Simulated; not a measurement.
## A computed series for SnS: response to strain

The parent structure is SnS in the GeS type structure (space group Pnma, No. 62; a = 11.1550 Å, b = 3.9998 Å, c = 4.2614 Å). Axes: x, y, z lie along a, b, c of the conventional cell.

Strains are applied to the cell and any free atomic positions relax; under biaxial strain the out-of-plane vector relaxes too.

Calculations: PBE-D3(BJ) (PAW; 420 eV plane waves; scalar-relativistic without spin-orbit coupling).

Candidates:
(a) biaxial strain −3.91 %, plane normal [001], relaxed out of plane
(b) biaxial strain +2.21 %, plane normal [001], relaxed out of plane
(c) biaxial strain +0.84 %, plane normal [001], relaxed out of plane

Notes on the quantities. in-plane stress: mean in-plane stress (compression positive).

Q: Order them by in-plane stress, lowest first.

A: (b) biaxial strain +2.21 %, plane normal [001], relaxed out of plane (-1.1 GPa), (c) biaxial strain +0.84 %, plane normal [001], relaxed out of plane (-0.5 GPa), (a) biaxial strain −3.91 %, plane normal [001], relaxed out of plane (+2.4 GPa)

Stability against distortions was not tested.
